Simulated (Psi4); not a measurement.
Psi4 1.11, BP86/def2-svpd: cyclopentadiene (C1=CCC=C1), 11 atoms. The geometry is a generated start, not checked to be a minimum at this level.

| Item | Value |
|---|---|
| task | energy |
| method | bp86 |
| basis | def2-svpd |
| memory | 3 GB |
| maxiter | 100 |
| keys of the molecule block | symmetry c1 |
| scf_type | df (default) |
| guess | auto, which took SAD (default) |
| scf_initial_accelerator | adiis (default) |
| e_convergence | 1e-06 (default) |
| d_convergence | 1e-06 (default) |
| dft_radial_points | 75 (default) |
| dft_spherical_points | 302 (default) |
| basis functions | 148 |
| grid points | 235279 |

```xyz
11

C     -1.0481     0.7386    -0.2012
C      0.2269     1.1477    -0.1571
C      1.1172    -0.0246     0.0985
C      0.1482    -1.1560     0.1874
C     -1.0960    -0.6922     0.0123
H     -1.9173     1.3512    -0.3676
H      0.6002     2.1479    -0.2791
H      1.6863     0.0949     1.0230
H      1.8420    -0.1678    -0.7068
H      0.4458    -2.1729     0.3682
H     -2.0052    -1.2669     0.0225
```

One run each on 2 threads. Values of diis_max_vecs tried: 3, 6, 10 (default), 20.

Question: Which value of diis_max_vecs needs the fewest SCF iterations, and what happens away from it?

Answer: Fewest SCF iterations, within one of each other: 6 with 9, 10 (default) with 9, 20 with 9. The count rises to 14 at 3. All converge to one solution.

| diis_max_vecs | SCF iterations | end |
|---|---|---|
| 3 | 14 | same solution |
| 6 | 9 | same solution |
| 10 (default) | 9 | same solution |
| 20 | 9 | same solution |
